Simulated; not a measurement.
**WS2: stacking variants**

Base system: WS2 in the 2H-MoS2 type structure (space group P6_3/mmc, No. 194; layered, stacked along the Cartesian z axis).

```
CELL_PARAMETERS angstrom
      3.16997     0.00000     0.00000
     -1.58498     2.74527     0.00000
      0.00000     0.00000    12.49180
ATOMIC_POSITIONS crystal
  W  0.33333 0.66667 0.25000
  W  0.66667 0.33333 0.75000
  S  0.33333 0.66667 0.62490
  S  0.66667 0.33333 0.12490
  S  0.66667 0.33333 0.37510
  S  0.33333 0.66667 0.87510
```

Each stacking is fully relaxed; a/√3 is a third of the long diagonal of a hexagonal layer's cell, and shifts in brackets are in units of the in-plane vectors.

Levels (PAW): r2SCAN+rVV10 (500 eV, no SOC); HSE06 (420 eV, scalar-relativistic without spin-orbit coupling).

Band gaps by level, all at the geometries relaxed with r2SCAN+rVV10:

```csv
case,r2SCAN+rVV10,HSE06
base,1.13 eV,1.57 eV
"two layers a cell, second shifted by a/√3 one way, start P-6m2",1.16 eV,1.60 eV
"one layer a cell, next layer not shifted, start P-6m2",1.49 eV,1.95 eV
"one layer a cell, next layer shifted by a/√3 one way, start R3m",1.16 eV,1.61 eV
"two layers a cell, second turned by 180° and shifted by a/√3 the other way, start P6_3/mmc",1.22 eV,1.66 eV
"two layers a cell, second turned by 180° and shifted by a/√3 one way, start P6_3/mmc",1.48 eV,1.94 eV
```

Single points use the geometry relaxed with r2SCAN+rVV10. The hybrid gap comes from the SCF mesh plus the semilocal run's edge points and a few special points and is an upper bound. With W present, leaving out spin-orbit coupling can change the band edges. Stability against distortions was not tested.
